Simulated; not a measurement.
Cell and atoms of amorphous Hf₁₀Si₁₀O₃₁N₆:

```
Hf10N6O31Si10
1.0
    9.33609     0.00000     0.00000
    0.00000     9.33609     0.00000
    0.00000     0.00000     9.33609
Hf Si O N
10 10 31 6
Direct
  0.93523   0.05849   0.79284
  0.19061   0.50630   0.68755
  0.75326   0.84159   0.95979
  0.77240   0.64251   0.33915
  0.85215   0.36038   0.62195
  0.58537   0.88021   0.62699
  0.99277   0.89303   0.18671
  0.35360   0.06105   0.02257
  0.38381   0.69975   0.88878
  0.66045   0.32360   0.29398
  0.08811   0.07546   0.49874
  0.36530   0.80692   0.23319
  0.49582   0.38742   0.70824
  0.40135   0.18931   0.49932
  0.15101   0.58507   0.32617
  0.17101   0.40261   0.04920
  0.90969   0.52226   0.90890
  0.63919   0.96553   0.23288
  0.69445   0.31133   0.92254
  0.23763   0.87744   0.70498
  0.42433   0.54568   0.72811
  0.41747   0.71564   0.09503
  0.19033   0.71065   0.75506
  0.52534   0.30083   0.85958
  0.51553   0.08306   0.57752
  0.46358   0.27718   0.36360
  0.19839   0.46266   0.21175
  0.01033   0.01303   0.35505
  0.35219   0.31066   0.63007
  0.56596   0.99738   0.06862
  0.76988   0.93658   0.75006
  0.58011   0.77238   0.83138
  0.68384   0.27291   0.08992
  0.24828   0.12346   0.44798
  0.63381   0.39077   0.60569
  0.62321   0.53511   0.25029
  0.69757   0.10062   0.32079
  0.24883   0.50255   0.92772
  0.49782   0.88891   0.31516
  0.22945   0.23683   0.03068
  0.37730   0.83276   0.60826
  0.25034   0.93079   0.16848
  0.99626   0.42059   0.02598
  0.90367   0.69017   0.95816
  0.00446   0.67632   0.27712
  0.98876   0.20527   0.56770
  0.73646   0.48421   0.91291
  0.82900   0.42875   0.40360
  0.13719   0.51825   0.48483
  0.69461   0.74743   0.50324
  0.27560   0.70764   0.34172
  0.81035   0.23489   0.80548
  0.98011   0.49156   0.74222
  0.76958   0.83608   0.19633
  0.31280   0.92962   0.86605
  0.09618   0.96964   0.64623
  0.93587   0.98000   0.99357
```

Methods: PBE, scalar-relativistic without spin-orbit coupling; r2SCAN, scalar-relativistic without spin-orbit coupling; HSE06, scalar-relativistic without spin-orbit coupling. Neutral PBE cell, which sets geometry, pressure and energy: sampling: a 2×2×2 Γ-centred mesh; Fermi-Dirac width 0.02 eV; no spin polarisation. Exact exchange is cut at the faces of this 9 Å cell, which leaves hybrid gaps a finite-size error.

The cell was made by melting and quenching with the CHGNet potential and then relaxed with DFT. O and N atoms were pushed apart during the dynamics, to hinder bonds among them. The hot cell started wider than the set density and was brought back towards it in steps. It is the lowest in DFT energy of 2 quenches. It is a model cell: composition and starting density were chosen by hand, and all elements were melted together. No dispersion term was used. Cooling ran many orders faster than in experiment, which tends to leave more defects and strain. Values belong to this one cell and scatter from quench to quench. The volume was free in the relaxation, at fixed shape.

**Question.** Give the pressure and the spacing of the highest filled and lowest empty levels.

**Answer.** 
- Pressure on a 2×2×2 Γ-centred mesh = 0.05 GPa
- Largest force and stress component on that mesh (the relaxation ran on the zone centre alone) = 0.09 eV/Å and 2.2 GPa
- Level gap on a 2×2×2 Γ-centred mesh (PBE) = 3.10 eV
- Level gap at the zone centre (PBE) = 3.15 eV
- Level gap at the zone centre (r2SCAN) = 3.50 eV
- Level gap at the zone centre (HSE06) = 4.42 eV
- Distance between the nearest levels spread over more than a fifth of the atoms or a third of the atoms of their main element (six at least) (PBE, zone centre) = 3.63 eV

**Question.** At PBE and the zone centre, how localised are the states just below and above the Fermi level (participation number: the atoms over which a state spreads)?

**Answer.** The highest filled state is spread over 3.8 atoms' worth, largest on N52, with weights by element (charge in smoothed Voronoi cells) N 0.70, O 0.19, Hf 0.07. The lowest empty state is spread over 22.8 atoms' worth, largest on Hf7, with weights by element (charge in smoothed Voronoi cells) Hf 0.45, O 0.42, N 0.09.

At PBE the levels at the filled edge of the gap are localised (band-tail or defect states), and the nearest spread-out levels lie 3.6 eV apart at the zone centre.

Bonds are counted up to Hf-Hf 3.34 Å, Hf-Si 2.89 Å, Hf-O 2.68 Å, Hf-N 2.46 Å, Si-Si 2.60 Å, Si-O 1.92 Å, Si-N 1.98 Å, O-O 1.58 Å, O-N 1.64 Å, N-N 1.70 Å. Two cations that share two anions don't count as bonded, nor two that share one unless they lie closer than Hf-Hf 3.25 Å, Hf-Si 2.81 Å, Si-Si 2.38 Å.

Added carriers, by the program with PBE, scalar-relativistic without spin-orbit coupling on the zone centre alone. Charged cells keep the cell fixed and stand in a uniform background, with no image correction, at a width of 0.01 eV; where the count is odd the moment is locked at 1 μB, unless the neutral cell bore moments. Each starts from the undistorted neutral geometry alone. PBE's self-interaction favours spread-out carriers, so it can miss traps that a hybrid finds.

**Question.** What happens at PBE when the cell takes an extra electron and the atoms relax?

**Answer.** Relaxation lowers the charged cell by 0.14 eV. The largest moves are O42 0.27 Å, O51 0.18 Å, Hf8 0.18 Å, O28 0.15 Å. The level that holds the added charge spreads over 10.2 atoms' worth, most on Hf7 (weight 0.28): a partly localised carrier. No bond crosses its cut-off with a change of over 0.15 Å (metal-metal contacts aside). Made neutral again at that geometry, the cell lies +0.26 eV from the neutral start.

**Question.** What happens at PBE when the cell takes a hole and the atoms relax?

**Answer.** Relaxation lowers the charged cell by 0.35 eV. The largest moves are O31 0.20 Å, Hf5 0.13 Å, N52 0.12 Å, N53 0.10 Å. The level that was emptied spreads over 3.2 atoms' worth, most on N52 (weight 0.52): a localised (trapped) carrier, which neighbours of that atom can share. No bond crosses its cut-off with a change of over 0.15 Å (metal-metal contacts aside). Made neutral again at that geometry, the cell lies +0.60 eV from the neutral start.
